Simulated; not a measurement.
Start of a relaxation of (Ca,Sr)ZrO3 alloy cell CaSrZr2O6 (GdFeO3-type perovskite start), prepared with a machine-learned potential:

```yaml
crystal:
  lattice:
    - [-5.87650, 0.00100, -5.75518]
    - [5.87514, 0.00216, -5.75378]
    - [-0.00149, -8.20211, -5.75223]
  atoms:
    - { symbol: Ca, position: [0.33956, 0.88636, 0.75554] }
    - { symbol: Sr, position: [0.85600, 0.39294, 0.74672] }
    - { symbol: Sr, position: [0.14400, 0.60706, 0.25328] }
    - { symbol: Ca, position: [0.66044, 0.11364, 0.24446] }
    - { symbol: Sr, position: [0.13997, 0.10259, 0.25150] }
    - { symbol: Ca, position: [0.63979, 0.59499, 0.25066] }
    - { symbol: Ca, position: [0.36021, 0.40501, 0.74934] }
    - { symbol: Sr, position: [0.86003, 0.89741, 0.74850] }
    - { symbol: Zr, position: [0.50000, 0.50000, 0.00000] }
    - { symbol: Zr, position: [0.00000, 0.00000, 0.00000] }
    - { symbol: Zr, position: [0.00000, 0.50000, 0.00000] }
    - { symbol: Zr, position: [0.50000, 0.00000, 0.00000] }
    - { symbol: Zr, position: [0.25800, 0.75268, 0.49879] }
    - { symbol: Zr, position: [0.74200, 0.24732, 0.50121] }
    - { symbol: Zr, position: [0.74373, 0.74905, 0.50061] }
    - { symbol: Zr, position: [0.25627, 0.25095, 0.49939] }
    - { symbol: O, position: [0.47199, 0.76758, 0.56090] }
    - { symbol: O, position: [0.97889, 0.26894, 0.53911] }
    - { symbol: O, position: [0.02111, 0.73106, 0.46089] }
    - { symbol: O, position: [0.52801, 0.23242, 0.43910] }
    - { symbol: O, position: [0.32842, 0.52698, 0.45151] }
    - { symbol: O, position: [0.80908, 0.02460, 0.44853] }
    - { symbol: O, position: [0.19092, 0.97540, 0.55147] }
    - { symbol: O, position: [0.67158, 0.47302, 0.54849] }
    - { symbol: O, position: [0.99030, 0.77562, 0.94804] }
    - { symbol: O, position: [0.47192, 0.27306, 0.95104] }
    - { symbol: O, position: [0.52807, 0.72694, 0.04896] }
    - { symbol: O, position: [0.00970, 0.22438, 0.05196] }
    - { symbol: O, position: [0.22310, 0.93327, 0.05255] }
    - { symbol: O, position: [0.72742, 0.42888, 0.04293] }
    - { symbol: O, position: [0.27258, 0.57112, 0.95707] }
    - { symbol: O, position: [0.77690, 0.06673, 0.94745] }
    - { symbol: O, position: [0.68065, 0.65137, 0.74971] }
    - { symbol: O, position: [0.19349, 0.16009, 0.75022] }
    - { symbol: O, position: [0.80651, 0.83991, 0.24978] }
    - { symbol: O, position: [0.31935, 0.34863, 0.25029] }
    - { symbol: O, position: [0.41654, 0.94048, 0.24965] }
    - { symbol: O, position: [0.89397, 0.43686, 0.25012] }
    - { symbol: O, position: [0.10603, 0.56314, 0.74988] }
    - { symbol: O, position: [0.58346, 0.05952, 0.75035] }
```

All values below come from PBE (plane waves to 420 eV, PAW). Spin–orbit coupling is left out. Its k-point mesh 3×3×3, Fermi–Dirac width 0.01 eV.

Held fixed: nothing of the cell; free forces relaxed under 0.03 eV/Å.

Q: What does it relax into, and how much energy is released?

A: The energy falls by 0.095 eV, and the end has space group P-1.

```yaml
crystal:
  lattice:
    - [-5.84725, 0.00402, -5.72429]
    - [5.84724, 0.00514, -5.72428]
    - [-0.00078, -8.15703, -5.71775]
  atoms:
    - { symbol: Ca, position: [0.34216, 0.88623, 0.75440] }
    - { symbol: Sr, position: [0.85359, 0.39261, 0.74734] }
    - { symbol: Sr, position: [0.14641, 0.60739, 0.25266] }
    - { symbol: Ca, position: [0.65784, 0.11377, 0.24560] }
    - { symbol: Sr, position: [0.14009, 0.10126, 0.25177] }
    - { symbol: Ca, position: [0.63969, 0.59577, 0.25004] }
    - { symbol: Ca, position: [0.36031, 0.40423, 0.74996] }
    - { symbol: Sr, position: [0.85991, 0.89874, 0.74823] }
    - { symbol: Zr, position: [0.50000, 0.50000, 0.00000] }
    - { symbol: Zr, position: [0.00000, 0.00000, 0.00000] }
    - { symbol: Zr, position: [0.00000, 0.50000, 0.00000] }
    - { symbol: Zr, position: [0.50000, 0.00000, 0.00000] }
    - { symbol: Zr, position: [0.25714, 0.75221, 0.49927] }
    - { symbol: Zr, position: [0.74286, 0.24779, 0.50073] }
    - { symbol: Zr, position: [0.74404, 0.74928, 0.50033] }
    - { symbol: Zr, position: [0.25596, 0.25072, 0.49967] }
    - { symbol: O, position: [0.47202, 0.76695, 0.55986] }
    - { symbol: O, position: [0.97920, 0.26721, 0.53944] }
    - { symbol: O, position: [0.02080, 0.73279, 0.46056] }
    - { symbol: O, position: [0.52798, 0.23305, 0.44014] }
    - { symbol: O, position: [0.32609, 0.52689, 0.45125] }
    - { symbol: O, position: [0.80817, 0.02381, 0.44947] }
    - { symbol: O, position: [0.19183, 0.97619, 0.55053] }
    - { symbol: O, position: [0.67391, 0.47311, 0.54875] }
    - { symbol: O, position: [0.98995, 0.77516, 0.94949] }
    - { symbol: O, position: [0.47570, 0.27395, 0.95001] }
    - { symbol: O, position: [0.52430, 0.72605, 0.04999] }
    - { symbol: O, position: [0.01005, 0.22484, 0.05051] }
    - { symbol: O, position: [0.22428, 0.93523, 0.05075] }
    - { symbol: O, position: [0.72652, 0.43081, 0.04552] }
    - { symbol: O, position: [0.27348, 0.56919, 0.95448] }
    - { symbol: O, position: [0.77572, 0.06477, 0.94925] }
    - { symbol: O, position: [0.67962, 0.65245, 0.75018] }
    - { symbol: O, position: [0.19167, 0.16078, 0.74990] }
    - { symbol: O, position: [0.80833, 0.83922, 0.25010] }
    - { symbol: O, position: [0.32038, 0.34755, 0.24982] }
    - { symbol: O, position: [0.41483, 0.93920, 0.24989] }
    - { symbol: O, position: [0.89687, 0.43495, 0.25003] }
    - { symbol: O, position: [0.10313, 0.56505, 0.74997] }
    - { symbol: O, position: [0.58517, 0.06080, 0.75011] }
```
